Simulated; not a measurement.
Consider the surface energy of the Al5Sb5 slab, the mean of its two faces. Reaction: 5 AlSb (zinc blende) → cell A.

Cell A: a slab of composition Al5Sb5 built on AlSb (zinc blende, F-43m) (110), with 8 atoms on that crystal's sites, 10 atoms, rectangular cell of 4.40 × 6.23 Å (27.4 Å²), symmetry Pmm2, 9.3 Å thick under 16 Å of vacuum, in-plane vectors held at the crystal's; planes from bottom to top: Sb | Al | AlSb × 3 | Al | Sb; spin state with PBE: run without spin, k-point mesh 7×5×1.
```
CELL_PARAMETERS angstrom
      4.40213     0.00000     0.00000
      0.00000     6.22555     0.00000
      0.00000     0.00000    25.13239
ATOMIC_POSITIONS crystal
  Al 0.00000 0.94101 0.34736
  Sb 0.50000 0.73685 0.31482
  Al 0.50000 0.52793 0.40924
  Sb 0.00000 0.27580 0.41296
  Al 0.00000 0.02044 0.50000
  Sb 0.50000 0.76637 0.50000
  Al 0.50000 0.52793 0.59076
  Sb 0.00000 0.27580 0.58704
  Al 0.00000 0.94101 0.65264
  Sb 0.50000 0.73685 0.68518
```

Reference: AlSb (zinc blende, F-43m), 2 atoms in the cell, a perfect crystal on lattice vectors that match the other cells', k-point mesh 7×5×14 on the run's own vectors.

Plane-wave PAW calculations with the program, its default PAW set, cutoff 420 eV, 500 eV for r2SCAN. The structures are at rest with PBE, within the held lattices; other levels are single points on them. HSE06 runs on coarser k-point meshes, mended by the PBE difference between the two meshes. Neutral cells; Fermi-Dirac smearing of at most 0.05 eV in the solids, energies taken to zero width. The lattices are those relaxed with PBE or held as stated, so at other levels the solids can be strained, which adds to the spread. A dispersion term (D3(BJ), or D4 for r2SCAN) was computed beside these levels and is taken off wherever the name lacks it. Static lattices, no vibrational contributions. The structures are the rest points that the relaxations reached, not proven lowest. The runs are scalar-relativistic, without spin-orbit coupling. Values are for these cell sizes. Cell A has symmetry Pmm2 and got no random move, so less symmetric positions, which may lie lower, weren't tried.

Task: What value does PBE give?

Result: 0.55 J/m², for 5 AlSb (zinc blende) → cell A.

Task: List the value at the remaining levels and say how far they part.

Result: 
```tsv
Functional	value (J/m²)	less PBE
r2SCAN	0.65	0.10
HSE06	0.63	0.08
```

The levels span 0.10 J/m², from PBE (0.55) to r2SCAN (0.65).
